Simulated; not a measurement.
Output of an unnamed-code run (abridged):

```
WARN basis.ecutwfc = 420 eV, the default
WARN dft: RAYON_NUM_THREADS=1 ignored (pool sized by the plan → 1); use --threads N
basis.fft_grid_basis auto: the FFT boxes are laid along the combinations [[1, 1, 0], [0, 1, 0], [0, 0, 1]] of the cell's own vectors, 4.533, 9.417 and 4.551 Å …
Pseudopotentials: kind: paw
Pseudopotential: La, paw, valence charge 11
Pseudopotential: Ni, paw, valence charge 18
Pseudopotential: Sn, paw, valence charge 14
Crystal: 8 atoms, lattice volume = 188.547 Å³
Basis set: ecut = 420 eV, 3691 PW (Γ), FFT grids on a1+a2, a2, a3, exchange–correlation on 64×128×64 points (8 copies of the dense FFT grid, shifted against one another)
Bands: 69, of which v1, the nominal top of the filled ones, is band 57 counted from 1 (56 counted from 0)
Symmetry: 8 space group operations
Space group: Cmcm (ITA 63), of the structure as read, at distance tolerance 5.7e-5 Å
k-points: 27 of 125
PAW frozen core: La, regenerated for the run's functional, and the local potential with it
PAW frozen core: Ni, regenerated for the run's functional, and the local potential with it
PAW frozen core: Sn, regenerated for the run's functional, and the local potential with it
Initial density: superposition of atomic densities (chi_scale 0.1, normalization cell, long waves kept (reshape's long-wave potential 0.18 eV rms))
Initial wavefunctions: pseudopotential atomic-orbital guess
Eigensolver: davidson
Functional: x = pbesol(κ = 0.804, μ = 0.12345679012345678), c = pbesol(β = 0.046)
SCF iter   1: F=—  HF=-47740.639021 eV  |F-HF|=—  |Δ(HF+E_count)|=         —  Δρ=5.21e-2  dr2=1.08e1  ethr=3.10e-3  ⟨swp⟩=6.0  Hψ=6813  notcnv=0
all-band conjugate gradients solve this SCF's bands
preconditioner: auto → Kerker (q_TF=auto, 2.509 Å⁻¹)
SCF iter   2: F=—  HF=-47738.801962 eV  |F-HF|=—  |Δ(HF+E_count)|=    1.84e0  Δρ=2.53e-2  dr2=3.51e0  ethr=3.10e-3  ⟨swp⟩=3.2  Hψ=3693  notcnv=0
SCF iter   3: F=—  HF=-47738.106128 eV  |F-HF|=—  |Δ(HF+E_count)|=   6.96e-1  Δρ=1.55e-2  dr2=9.41e-1  ethr=3.08e-3  ⟨swp⟩=4.1  Hψ=3114  notcnv=0
SCF iter   4: F=—  HF=-47737.921311 eV  |F-HF|=—  |Δ(HF+E_count)|=   1.85e-1  Δρ=8.47e-3  dr2=1.92e-1  ethr=8.25e-4  ⟨swp⟩=4.0  Hψ=3229  notcnv=0
SCF iter   5: F=—  HF=-47737.907409 eV  |F-HF|=—  |Δ(HF+E_count)|=   1.39e-2  Δρ=2.61e-3  dr2=2.82e-2  ethr=1.69e-4  ⟨swp⟩=2.5  Hψ=2276  notcnv=0
SCF iter   6: F=—  HF=-47737.905456 eV  |F-HF|=—  |Δ(HF+E_count)|=   1.95e-3  Δρ=3.66e-4  dr2=1.14e-3  ethr=2.47e-5  ⟨swp⟩=2.0  Hψ=2094  notcnv=0
SCF iter   7: F=—  HF=-47737.905290 eV  |F-HF|=—  |Δ(HF+E_count)|=   1.66e-4  Δρ=2.25e-4  dr2=3.58e-4  ethr=9.97e-7  ⟨swp⟩=2.1  Hψ=3450  notcnv=0
SCF iter   8: F=—  HF=-47737.905232 eV  |F-HF|=—  |Δ(HF+E_count)|=   5.88e-5  Δρ=8.65e-5  dr2=2.96e-5  ethr=3.14e-7  ⟨swp⟩=2.8  Hψ=3663  notcnv=0
SCF iter   9: F=—  HF=-47737.905314 eV  |F-HF|=—  |Δ(HF+E_count)|=   8.28e-5  Δρ=2.49e-5  dr2=2.63e-6  ethr=2.60e-8  ⟨swp⟩=2.1  Hψ=2404  notcnv=0
SCF iter  10: F=—  HF=-47737.905314 eV  |F-HF|=—  |Δ(HF+E_count)|=   5.55e-7  Δρ=1.43e-5  dr2=5.48e-7  ethr=2.31e-9  ⟨swp⟩=2.1  Hψ=3234  notcnv=0
SCF iter  11: F=-47737.905314 eV  HF=-47737.905314 eV  |F-HF|=5.22e-8  |Δ(HF+E_count)|=   1.33e-7  Δρ=4.53e-6  dr2=4.95e-8  ethr=8.77e-11  ⟨swp⟩=9.6  Hψ=12382  notcnv=0
SCF 1 converged in 11 iterations: F = -47737.905314 eV  dr2 = 4.95e-8
SCF converged after 11 iterations
Free energy (F): -47737.905314 eV
Harris-Foulkes:  -47737.905314 eV  (|F-HF|=5.22e-8)
Internal energy: -47737.791695 eV  (E = F + TS)
E sigma→0 (E₀):  -47737.848504 eV
Entropy (-TS):   -0.113619 eV (-14.202 meV/atom)
Fermi energy:    12.553992 eV
--- Per-component energies (eV) ---
  E_band       = -1037.461122
  E_kinetic    = 1732.771725
  E_local      = -14878.283475  (includes V_loc(G=0)·N_el)
  E_nonlocal   = 537.548968
  E_hartree    = 7564.614911
  E_xc         = -1009.187340
  E_vxc        = -905.200125  (∫ρ·V_xc dr)
  E_paw        = -31094.714895  (= ΣΔE_a)
  E_vpaw       = -2653.550997  (= ΣTr[D̂ρ^β])
  E_aug_tail   = 0.002997  (compensation charges beyond the density's cutoff)
  E_ewald      = -10592.416595
  E_core_change = 1.872009  (= ΣΔE_core)
  E_smearing   = -0.113619  (= −TS)
  E_closure    = -0.000000  (closes the sum)
  Σ components = -47737.905314   (vs F -47737.905314, Δ=0.00e0)
--- Forces (eV/Å), atoms counted from 1 ---
  atom   1  La     0.00000000     0.06741499     0.00000000
  atom   2  La     0.00000000    -0.06741499     0.00000000
  atom   3  Ni     0.00000000     0.01676515     0.00000000
  atom   4  Ni     0.00000000    -0.01676515     0.00000000
  atom   5  Sn     0.00000000    -0.05064414     0.00000000
  atom   6  Sn     0.00000000     0.05064414     0.00000000
  atom   7  Sn     0.00000000     0.03034703     0.00000000
  atom   8  Sn     0.00000000    -0.03034703     0.00000000
  max |Σ_I F_I| component: 6.94e-18 eV/Å
--- Stress (GPa, compression-positive) ---
       -2.539797       0.000000       0.000000
        0.000000      -2.834929       0.000000
        0.000000       0.000000      -1.995044
  P = ⅓ Tr σ = -2.4566 GPa (-24.566 kbar)
  The stress holds the Pulay correction. Without it, at fixed plane waves, as pw.x and ABINIT print it: P = -2.4721 GPa
--- Band table (eV; the first three rows and the last of 27) ---
  k-point 0: bands = ["-90.0952", "-90.0952", "-50.6696", "-50.6694", "-50.6574", "-50.6573", "-50.6479", "-50.6478", "-20.2303", "-20.2245", "-8.7297", "-8.6717", "-8.6273", "-8.6221", "-8.5636", "-8.5514", "-8.5009", "-8.4964", "-8.4860", [...]
  k-point 1: bands = ["-90.0952", "-90.0952", "-50.6695", "-50.6694", "-50.6574", "-50.6573", "-50.6479", "-50.6478", "-20.2275", "-20.2228", "-8.7257", "-8.6387", "-8.6053", "-8.5870", "-8.5803", "-8.5519", "-8.4930", "-8.4909", "-8.4830", [...]
  k-point 2: bands = ["-90.0952", "-90.0952", "-50.6695", "-50.6694", "-50.6574", "-50.6574", "-50.6478", "-50.6478", "-20.2224", "-20.2207", "-8.6926", "-8.6322", "-8.5554", "-8.5504", "-8.5437", "-8.5192", "-8.5177", "-8.4984", "-8.4754", [...]
  k-point 26: bands = ["-90.0952", "-90.0952", "-50.6695", "-50.6694", "-50.6574", "-50.6574", "-50.6478", "-50.6478", "-20.2223", "-20.2208", "-8.6925", "-8.6321", "-8.5553", "-8.5505", "-8.5439", "-8.5197", "-8.5180", "-8.4978", "-8.4739", [...]
```

The structure:

```
CELL_PARAMETERS angstrom
      2.26635    -9.14053     0.00000
      2.26635     9.14053     0.00000
      0.00000     0.00000     4.55083
ATOMIC_POSITIONS crystal
  La 0.89025 0.10975 0.75000
  La 0.10975 0.89025 0.25000
  Ni 0.68295 0.31705 0.75000
  Ni 0.31705 0.68295 0.25000
  Sn 0.54715 0.45285 0.75000
  Sn 0.45285 0.54715 0.25000
  Sn 0.25057 0.74943 0.75000
  Sn 0.74943 0.25057 0.25000
```

Task: Write an input that gives this output.

Result: Other spellings and defaults could give the same log, and not every line can be read from it. The input that was run (DFT, PBEsol, plane waves, PAW files made with PBE):

Unnamed-code input:
```yaml
# LaNiSn2
crystal:
  lattice:
    - [2.266350, -9.140535, 0.000000]
    - [2.266350, 9.140535, 0.000000]
    - [0.000000, 0.000000, 4.550830]
  atoms:
    - { symbol: La, position: [0.890250, 0.109750, 0.750000] }
    - { symbol: La, position: [0.109750, 0.890250, 0.250000] }
    - { symbol: Ni, position: [0.682950, 0.317050, 0.750000] }
    - { symbol: Ni, position: [0.317050, 0.682950, 0.250000] }
    - { symbol: Sn, position: [0.547150, 0.452850, 0.750000] }
    - { symbol: Sn, position: [0.452850, 0.547150, 0.250000] }
    - { symbol: Sn, position: [0.250570, 0.749430, 0.750000] }
    - { symbol: Sn, position: [0.749430, 0.250570, 0.250000] }
kpoints:
  mp_grid: { grid: [5, 5, 5] }
hamiltonian:
  xc: pbesol
  pseudopotentials: { paw: { folder: ./paw }, kind: paw }
scf:
  occupations: { method: fermi_dirac, width: 0.0073 Ry }
output:
  forces: true
  eigenvalues: true
  stress: true
```

The starting cell comes from a database of computed structures (which also holds hypothetical and non-ambient phases and stackings), without a prior relaxation at this level. Spin polarisation is off. The unnamed code's pressure includes its estimate of the finite-basis (Pulay) stress.

The unnamed code is a quantum-chemistry and plane-wave program.
